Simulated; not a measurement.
## Pressure series in W

The parent structure is W in the bcc (W type) structure (space group Im-3m, No. 229; a = 3.1355 Å).

Cell and atoms are relaxed at each pressure.

Calculations: Kohn–Sham DFT with the LDA functional, run with PAW and 420 eV plane waves, without spin-orbit coupling.

Notes on the quantities. enthalpy: H = E + PV relative to the base's energy.

```tsv
variant	enthalpy	lattice parameter a
base	–	3.135 Å
pressure −2 GPa	-0.19 eV/atom	3.142 Å
pressure −1 GPa	-0.10 eV/atom	…
pressure 0.9 GPa	+0.09 eV/atom	3.133 Å
pressure 2.1 GPa	+0.20 eV/atom	3.129 Å
pressure 4.5 GPa	+0.43 eV/atom	3.122 Å
pressure 9 GPa	+0.85 eV/atom	3.109 Å
pressure 15 GPa	+1.41 eV/atom	3.093 Å
pressure 22.5 GPa	+2.10 eV/atom	3.074 Å
pressure 30 GPa	+2.77 eV/atom	3.057 Å
```

### Question
Complete the table.

### Answer

- pressure −1 GPa, lattice parameter a: 3.139 Å

Load acts through the strain it causes; cell and atoms are relaxed under it. Stability against distortions was not tested. Competing high-pressure phases were not computed. The final runs are not spin-polarised.
